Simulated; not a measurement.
An H-capped diamond nanowire along [111], 14 atoms a period besides the caps, relaxed period 6.362 Å, atoms relaxed at each strain.

```csv
strain,energy (meV a period),axial force (nN)
-0.015,+46.5,-1.58
+0.015,+42.6,+1.41
```

Level of theory: PBE (plane waves to 420 eV, PAW). Mesh 1×1×6. No spin polarisation. Periodic along z alone, with about 11 Å of vacuum beside it. An idealised model, cut from the bulk lattice. Only distortions within the start's symmetry and period were free. Buckling under compression is shut out by symmetry and the short period. Energies are free energies at a Fermi–Dirac width of 0.02 eV, from the unstrained cell.

Largest distance between nuclei across the axis 5.0 Å.

Task: Work out the axial stiffness dF/dε in two ways, and what it means for a modulus.

Result: From the forces: (+1.41 − (-1.58))/0.030 = 99.7 nN. From the energies: (E₊ + E₋)/(ε² c) = 0.0891 eV/(0.015² × 6.362 Å) = 62.24 eV/Å = 99.7 nN. The two agree to within 1 %. A modulus needs an area, which is a convention at this size: a disc as wide as the nuclei (5.0 Å) gives 508 GPa, one 2.5 Å wider 226 GPa.
